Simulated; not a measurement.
The starting structures come from a database of crystals and need not be the phases stable at ambient conditions.

Data:

```xyz
10
Lattice="5.3790 0.0000 0.0000 -2.6895 4.6584 0.0000 2.6895 1.5528 4.7649" Properties=species:S:1:pos:R:3 pbc="T T T"
Zn     0.0000     3.1056     0.4592
Zn     5.3790     3.1056     4.3057
Sn     2.6895     4.6584     2.1436
Sn     2.6895     1.5528     2.6213
O      1.9092     2.9788     1.2179
O      3.4699     3.2324     3.5470
O     -0.8448     4.8224     1.2179
O      6.2238     1.3888     3.5470
O      4.3146     1.5156     1.2179
O      1.0644     4.6956     3.5470
```

Space group of this cell: R-3. The cell is taken as given; by PBEsol its mean pressure is -6.9 GPa.

These are PBEsol (plane waves, PAW) values and carry that method's errors.

The current runs along the normal of the first two printed vectors; no spin-orbit coupling. Scaled by the factor s: both lengths across the current (ions clamped). The meshes follow the cell: 8×8×8 and 12×12 across at s = 0.98, 8×8×8 and 12×12 across at s = 1.00, 8×8×8 and 6×6 across at s = 1.02.

```csv
s,mean pressure (GPa),slowest mid-gap decay constant κ (1/Å)
0.98,0.3,?
1.00,-6.9,0.129
1.02,-12.7,0.103
```

Task: Take the slope of the slowest mid-gap decay constant κ against ln s from the two given rows, extrapolate to s = 0.98, and say what the run there gives.

Result: Slope = (0.103 − 0.129) / ln 1.02 = -1.31 1/Å. The line gives 0.129 + (-1.31) × ln 0.98 = 0.156 1/Å. The run gives 0.154 1/Å, 0.002 1/Å under the line, 6 % of the predicted step.
